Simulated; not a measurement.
Rutile IrO2, treated with r²SCAN (plane waves, PAW).

The input as run:

Input:
```yaml
crystal:
  lattice:
    - [4.4876829894, 0.0, 0.0]
    - [0.0, 4.4876829894, 0.0]
    - [0.0, 0.0, 3.161320556]
  atoms:
    - { symbol: Ir, position: [0.0, 0.0, 0.0] }
    - { symbol: Ir, position: [0.5, 0.5, 0.5] }
    - { symbol: O, position: [0.3085810684, 0.3085810684, 0.0] }
    - { symbol: O, position: [0.8085810684, 0.1914189316, 0.5] }
    - { symbol: O, position: [0.1914189316, 0.8085810684, 0.5] }
    - { symbol: O, position: [0.6914189316, 0.6914189316, 0.0] }
basis:
  ecutwfc: 560
  ecutrho_ratio: 4
  xc_grid: 3
kpoints:
  mp_grid: { grid: [12, 12, 18] }
hamiltonian:
  xc: r2scan
  dispersion: none
  pseudopotentials: { kind: paw }
scf:
  occupations: { method: fermi_dirac, width: 0.05 }
  convergence: { dr2_threshold: 0.0000000006 }
output:
  forces: true
  stress: true
  eigenvalues: true
```

From the output:

```
Crystal: 6 atoms, lattice volume = 63.667 Å³
Basis set: ecut = 560 eV, 1901 PW (Γ), exchange–correlation on 108×108×75 points (27 copies of the dense FFT grid, shifted against one another)
Bands: 35, of which v1, the nominal top of the filled ones, is band 29 counted from 1 (28 counted from 0)
Symmetry: 16 space group operations
Space group: P42/mnm (ITA 136), of the structure as read, at distance tolerance 4.0e-5 Å
k-points: 280 of 2592
Functional: x = r2scan, c = r2scan; τ floored in thin density (d = 2e-4 eV/Å³)
SCF iter   1: F=—  HF=-26166.897249 eV  |F-HF|=—  |Δ(HF+E_count)|=         —  Δρ=9.89e-3  dr2=1.50e-2  dr2_τ=5.48e-1
SCF iter   2: F=—  HF=-26167.095690 eV  |F-HF|=—  |Δ(HF+E_count)|=   1.98e-1  Δρ=3.04e-3  dr2=4.85e-3  dr2_τ=5.45e-4
  ...
SCF iter   7: F=—  HF=-26167.095245 eV  |F-HF|=—  |Δ(HF+E_count)|=   5.56e-6  Δρ=9.02e-6  dr2=4.75e-8  dr2_τ=1.55e-9
SCF iter   8: F=-26167.095245 eV  HF=-26167.095245 eV  |F-HF|=7.64e-11  |Δ(HF+E_count)|=   6.38e-9  Δρ=1.06e-6  dr2=4.22e-10  dr2_τ=8.55e-11
SCF 1 converged in 8 iterations: F = -26167.095245 eV  dr2 = 4.22e-10
SCF converged after 8 iterations
Free energy (F): -26167.095245 eV
Internal energy: -26167.072023 eV  (E = F + TS)
E sigma→0 (E₀):  -26167.083634 eV
Fermi energy:    14.237619 eV
--- Forces (eV/Å), atoms counted from 1 ---
  atom   1  Ir     0.00000000    -0.00000000     0.00000000
  atom   2  Ir     0.00000000     0.00000000     0.00000000
  atom   3  O     -0.00066505    -0.00066505     0.00000000
  atom   4  O     -0.00066505     0.00066505     0.00000000
  atom   5  O      0.00066505    -0.00066505     0.00000000
  atom   6  O      0.00066505     0.00066505     0.00000000
--- Stress (GPa, compression-positive) ---
       -0.009296       0.000000       0.000000
        0.000000      -0.009296       0.000000
        0.000000       0.000000       0.010475
  P = ⅓ Tr σ = -0.0027 GPa (-0.027 kbar)
```

The PAW data were made under PBE.
